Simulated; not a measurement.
Take Zr3N4 (space group I-43d, No. 220; a = 6.703 Å) as the base. Axes: x, y, z lie along the cube axes.

Method: Kohn–Sham DFT with the PBEsol functional, run with PAW and 420 eV plane waves, spin-orbit coupling left out.

Perturbation: tensile biaxial strain of 2.61 % in the plane normal to [001], as in epitaxy on a mismatched substrate; the out-of-plane cell vector and the atoms relax.

Q: What happens to the ratio −ε⊥/ε∥ and electron mass?

A: The ratio −ε⊥/ε∥ comes out as 0.64; the electron mass comes out as 0.38 mₑ out of plane, 0.41 mₑ in plane (at Γ).

The levels and masses belong to the bands next to the band gap. Masses are band curvatures over ±0.01 Å⁻¹ around the edge. Stability against distortions was not tested.
